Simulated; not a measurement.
DFT, r2SCAN, plane waves, its soft PAW files of 3 December: ZrS, long cell, atoms displaced (from the phase in space group 129, mp-7859) (S10Zr10), 20 atoms. Basis and mesh were picked for this test and aren't claimed converged.

| Property | Value |
|---|---|
| cell | 3.59, 3.59, 28.00 Å; 90, 90, 90° |
| distance to the nearest atom | 2.52 to 2.62 Å |
| task | single point |
| k mesh | 4×4×1 |
| hamiltonian.xc | r2scan |
| kind of files | paw |
| scf.occupations.method | gaussian |
| scf.occupations.width | 0.05 eV |
| output.forces | true |
| binding of workers (--pin) | off |
| k-point pools (--kpoint-pools) | 1 |
| memory maximum (--max-ram) | 8GiB |
| accuracy | medium (default) |
| basis.precision | auto (default) |
| basis.xc_grid | 4 (default) |
| scf.eigensolver.kind | auto (default) |
| scf.convergence.dr2_threshold | 3.60353e-07 (default) |
| scf.lower_state_search | light (default) |
| k-points after symmetry | 10 |
| bands at the start | 110 |
| electrons | 180 |
| plane waves at Γ | 9207 |
| cutoff (eV) | 500 |
| FFT grid | 27×27×216 |
| symmetry operations | 1 |

Settings of this run: scf.mixing.algorithm = broyden, scf.mixing.preconditioner = none; 4 threads.

```
iteration  dr2 (eV)    Hψ
---------  --------  ----
1            4.64e1  4579
2            1.42e4  9557
3            2.49e3  5601
4            5.30e2  5543
5            9.14e3  6478
6            4.78e1  4511
7            2.82e1  2861
8            2.44e1  1993
9            1.08e1  1384
10           1.36e0  1124
11           6.04e0  2273
12           6.28e0  1688
13           1.99e0  1368
14          3.94e-1  1364
…                 …     …
24          3.69e-3  1024
25          3.82e-2  1062
26          1.19e-3   993
27          9.64e-4  1067
28          2.40e-3  1091
29          1.32e-2  1108
30          4.30e-4  1068
31          1.39e-4  1113
…                 …     …
40          1.79e-5  1058
41          1.20e-5  1075
42          1.05e-5  1078
43          7.89e-6  1027
44          4.00e-6   993
45          8.52e-6  1012
46          3.73e-5  1025
47          2.07e-7  6790
```

It converged after 47 SCF iterations.

Task: Which change of one setting makes this cycle converge in far fewer steps?

Result: This is not unique; one that fits is scf.mixing.preconditioner = auto (default) (13 SCF iterations) or scf.mixing.preconditioner = kerker (13 SCF iterations), all else kept. The other changes of this size gave: scf.mixing.algorithm = auto (default) (41). In that run the program took: scf.eigensolver.kind band_cg, --slots 4. The first change moves the result by: energy under 0.001 meV/atom, forces (largest component) 0.49 meV/Å. Counts are of single runs.

Keys are those of the program.
